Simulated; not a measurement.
GaP under load (space group I-4m2), PBE with spin-orbit coupling, rigid bands. Condition of this run: uniaxial stress along [001] of -4.2 GPa (compression positive) (the target of the relaxation). Band gap 1.34 eV, N_c = 2.47e19 cm⁻³ and N_v = 1.05e19 cm⁻³ at 300 K, conductivity masses along z (a = (0.00, 2.69, 2.83) Å; b = (2.69, 0.00, 2.83) Å; c = (2.69, 2.69, 0.00) Å) of 0.255 mₑ (electrons) and 0.445 mₑ (holes). Take k_BT = 0.02585 eV.

A film of it is 2 nm thick, with its normal along the direction named. Estimate the confinement energies in an infinite well.

ħ²π²/(2m t²) = 0.376 eV·nm²/(m/mₑ × t²) gives 369 meV for electrons and 211 meV for holes, so the gap would widen to about 1.92 eV. Finite barriers and nonparabolic bands lower this, and with several valleys or bands the heaviest mass along the normal sets the lowest level, not this average.

What built-in voltage has an abrupt junction with N_A = 1e17 and N_D = 1e18 cm⁻³, all dopants ionised?

V_bi = E_g/e − (k_BT/e) ln(N_c N_v/(N_A N_D)) = 1.34 − 0.02585 × 7.86 = 1.14 V, for the computed gap.

What thermal injection velocity √(2k_BT/πm) limits a ballistic channel along the direction named?

1.07e7 cm/s for electrons and 8.07e6 cm/s for holes, a ratio of √(m_h/m_e) = 1.32, for dilute carriers.

Rigid bands with the computed gap; masses take one relaxation time for all states. Geometry: cell and atoms relaxed with PBEsol.
